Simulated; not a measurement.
The starting structures come from a database of crystals and need not be the phases stable at ambient conditions.

 Where the default PAW files enter, the runs use the earlier of the program's two default sets.

Evanescent states of LiNbO$_{3}$ (R-3c, not sure to be the ambient phase, 10 atoms a cell, 11.1 Å³ an atom, -9 GPa at this level) along the normal of (100)

These are r2SCAN (plane waves, PAW) values and carry that method's errors.

The gap is the functional's own, uncorrected, and κ follows it; spin-orbit coupling is left out. Mid-gap values are interpolated between the computed energies.

Energies count from the valence-band top; κ is the least over a 6×4 mesh across the current.

```json
[
 {"E (eV)": "0.07", "κ (1/Å)": "0.162", "where": "off Γ"},
 {"E (eV)": "0.21", "κ (1/Å)": "0.205", "where": "Γ"},
 {"E (eV)": "0.35", "κ (1/Å)": "0.230", "where": "Γ"},
 {"E (eV)": "0.49", "κ (1/Å)": "0.250", "where": "Γ"},
 {"E (eV)": "0.63", "κ (1/Å)": "0.265", "where": "Γ"},
 {"E (eV)": "0.77", "κ (1/Å)": "…", "where": "Γ"},
 {"E (eV)": "0.91", "κ (1/Å)": "…", "where": "Γ"},
 {"E (eV)": "1.05", "κ (1/Å)": "…", "where": "Γ"},
 {"E (eV)": "1.19", "κ (1/Å)": "…", "where": "Γ"},
 {"E (eV)": "1.33", "κ (1/Å)": "…", "where": "Γ"},
 {"E (eV)": "1.47", "κ (1/Å)": "…", "where": "Γ"},
 {"E (eV)": "1.61", "κ (1/Å)": "…", "where": "Γ"},
 {"E (eV)": "1.75", "κ (1/Å)": "…", "where": "Γ"},
 {"E (eV)": "1.89", "κ (1/Å)": "…", "where": "Γ"},
 {"E (eV)": "2.03", "κ (1/Å)": "…", "where": "Γ"},
 {"E (eV)": "2.17", "κ (1/Å)": "0.276", "where": "Γ"},
 {"E (eV)": "2.31", "κ (1/Å)": "0.258", "where": "Γ"},
 {"E (eV)": "2.45", "κ (1/Å)": "0.227", "where": "off Γ"},
 {"E (eV)": "2.59", "κ (1/Å)": "0.180", "where": "off Γ"},
 {"E (eV)": "2.73", "κ (1/Å)": "0.105", "where": "off Γ"}
]
```

Q: Some entries are withheld; supply them.

A: 
- 0.77, κ (1/Å): 0.278
- 0.91, κ (1/Å): 0.288
- 1.05, κ (1/Å): 0.296
- 1.19, κ (1/Å): 0.302
- 1.33, κ (1/Å): 0.306
- 1.47, κ (1/Å): 0.308
- 1.61, κ (1/Å): 0.308
- 1.75, κ (1/Å): 0.305
- 1.89, κ (1/Å): 0.299
- 2.03, κ (1/Å): 0.289
